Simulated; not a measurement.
Consider the formation energy of SiC (Pm-3n) from the elements. Reaction: C (graphite) + Si (diamond) → SiC (Pm-3n). The sign is products less reactants. The value is per atom of the solid.

SiC (Pm-3n), 12 atoms in the cell; this is a structure built by hand that this text hasn't matched to a measured one, k-point mesh 6×6×6 on the run's own vectors.
```
CSi
1.0
    5.32360     0.00000     0.00000
    0.00000     5.32360     0.00000
    0.00000     0.00000     5.32360
Si C
6 6
Direct
  0.25000   0.50000   0.00000
  0.75000   0.50000   0.00000
  0.00000   0.25000   0.50000
  0.00000   0.75000   0.50000
  0.50000   0.00000   0.25000
  0.50000   0.00000   0.75000
  0.50000   0.25000   0.00000
  0.50000   0.75000   0.00000
  0.00000   0.50000   0.25000
  0.00000   0.50000   0.75000
  0.25000   0.00000   0.50000
  0.75000   0.00000   0.50000
```

C (graphite, P6₃/mmc), 4 atoms in the cell, k-point mesh 18×18×6 on the run's own vectors. Conventional cell: a = 2.465 Å, b = 2.465 Å, c = 6.741 Å, α = 90.00°, β = 90.00°, γ = 120.00°.

Si (diamond, Fd-3m), 2 atoms in the cell, k-point mesh 10×10×10 on the run's own vectors. Conventional cell: a = b = c = 5.4210 Å, α = β = γ = 90.00°.

Plane-wave PAW calculations with the program, its PAW set soft_1, cutoff 420 eV, 500 eV for r2SCAN. The structures are at rest with PBE+D3(BJ); other levels are single points on them. HSE06 runs on coarser k-point meshes, mended by the PBE difference between the two meshes. Some cells are metallic or hold partly filled levels, where a hybrid on a coarse mesh is less sure. Neutral cells; Fermi-Dirac smearing of at most 0.05 eV in the solids, energies taken to zero width. The lattices are those relaxed with PBE+D3(BJ), so at other levels the solids can be strained, which adds to the spread. A dispersion term (D3(BJ), or D4 for r2SCAN) was computed beside these levels and is taken off wherever the name lacks it. Space groups of crystals are read within 0.01 Å. No zero-point or thermal terms. The structures are the rest points that the relaxations reached, not proven lowest.

Question: What is the computed value (r2SCAN+D4)?

Answer: -0.05 eV/atom, for C (graphite) + Si (diamond) → SiC (Pm-3n).

Question: List the value at the remaining levels and say how far they part.

Answer: 
```csv
Functional,value (eV/atom),less r2SCAN+D4
PBE+D3(BJ),0.01,0.06
r2SCAN,-0.04,0.01
HSE06,-0.04,0.01
```

The levels shown span 0.06 eV/atom, from r2SCAN+D4 (-0.05) to PBE+D3(BJ) (0.01).
